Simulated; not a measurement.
Where the default PAW files enter, the runs use the earlier of the program's two default sets.

Consider the following.

```
N4Si3
1.0
    2.90520     0.00000     0.00000
    0.00000    13.17145     0.00000
    0.00000     6.58572     3.80227
Si N
6 8
Direct
  0.25000   0.76892   0.05603
  0.75000   0.23108   0.94397
  0.75000   0.59387   0.63721
  0.25000   0.40613   0.36279
  0.25000   0.82495   0.58118
  0.75000   0.17505   0.41882
  0.25000   0.66667   0.00000
  0.75000   0.33333   0.00000
  0.25000   0.03081   0.63904
  0.75000   0.96919   0.36096
  0.75000   0.70066   0.26853
  0.25000   0.29934   0.73147
  0.25000   0.66985   0.62949
  0.75000   0.33015   0.37051
```

Space group of this cell: P6_3/m. The cell is taken as given.

These are r2SCAN (plane waves, PAW) values and carry that method's errors.

The current runs along the normal of the first two printed vectors; no spin-orbit coupling. Scaled by the factor s: all lengths (ions clamped). Meshes 10×8×8 and 10×4 across the current in all rows.

```csv
s,mean pressure (GPa),band gap (eV)
0.98,18.0,5.26
1.00,0.1,5.00
1.02,-13.8,?
```

**Question.** Take the slope of the band gap against ln s from the two given rows, extrapolate to s = 1.02, and say what the run there gives.

**Answer.** Slope = (5.26 − 5.00) / ln 0.98 = -12.9 eV. The line gives 5.00 + (-12.9) × ln 1.02 = 4.74 eV. The run gives 4.74 eV too, on the line within rounding.
